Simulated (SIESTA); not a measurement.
Band structure of RuAl (P1, 2 atoms in the cell).

```
CELL_PARAMETERS angstrom
      2.99000     0.00000     0.00000
      0.00000     2.99000     0.00000
      0.00000     0.00000     2.99000
ATOMIC_POSITIONS crystal
  Al 0.49754 0.49206 0.49458
  Ru 0.00246 0.00794 0.00542
```

Method: GGA PBE, numerical atomic orbitals DZP, PseudoDojo PBE standard norm-conserving potentials (rewritten from UPF to PSML) (SIESTA 5.4.2).

Settings: XC.functional = GGA; XC.authors = PBE; potentials = PseudoDojo PBE standard; PAO.BasisSize = DZP; PAO.EnergyShift = 0.005 Ry; MeshCutoff = 300 Ry; kgrid.MonkhorstPack = 7 7 7; OccupationFunction = MP; OccupationMPOrder = 0; ElectronicTemperature = 50 meV; MaxSCFIterations = 150; SCF.Mixer.Method = Pulay; SCF.Mixer.Weight = 0.2; SCF.Mixer.History = 8.

The starting cell has typed, rounded lattice constants, without a prior relaxation at this level. Its atoms were displaced at random from the sites of space group no. 221. Spin polarisation is off. Values carry the incompleteness of an atom-centred basis.

Levels in eV from the Fermi level, bands 6 to 11:
```
point      6      7      8      9     10    11
-----  -----  -----  -----  -----  -----  ----
Γ      -3.63  -3.62   0.13   0.14   0.14  6.28
X      -5.42  -2.83  -1.65  -1.65   0.39  2.25
M      -3.08  -1.41  -1.41  -1.20  -1.20  1.47
R      -4.69  -4.69   1.57   1.57   2.96  4.15
```

Bands cross the Fermi level along this path, so the cell is metallic at this level.

Higher empty bands are left out: an atom-centred basis made for the valence describes them poorly.
